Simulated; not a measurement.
Response to strain in VPbO3

Start from VPbO₃ (space group P4mm, No. 99; a = 3.798 Å, c = 5.027 Å; ferromagnetic). Axes: x, y, z lie along a, b, c of the conventional cell.

Strains are applied to the cell and any free atomic positions relax.

Levels (PAW, earlier PAW set): PBE (420 eV, spin-orbit coupling left out); PBEsol (420 eV, no SOC).

The base cell above is that of PBE; each level relaxes its own structures.

Notes on the quantities. energy relative to the base: free energy F.

| case | energy relative to the base, PBE | energy relative to the base, PBEsol |
|---|---|---|
| isotropic strain −5.70 % | +106 meV/atom | +124 meV/atom |
| isotropic strain −1.25 % | +4.1 meV/atom | +4.8 meV/atom |
| isotropic strain −1.13 % | +3.3 meV/atom | +3.9 meV/atom |
| isotropic strain +0.19 % | +0.1 meV/atom | +0.1 meV/atom |
| isotropic strain +3.80 % | +30 meV/atom | +36 meV/atom |
| uniaxial strain ε_zz = −1.65 % | +0.5 meV/atom | +0.5 meV/atom |
| strain tensor (xx, yy, zz, yz, xz, xy) = (−0.02, −0.01, −0.23, +0.51, +0.40, +0.79) % | +1.2 meV/atom | +1.3 meV/atom |

The two levels differ by at most about 18 meV/atom. They put the cases in the same order.

The magnetic state is the one reached from the starting moments; the real material's order can differ, and small cells can't hold many antiferromagnetic ones. No phonon test of stability was made. No Hubbard U is applied, and correlation can decide whether such a compound is a metal.
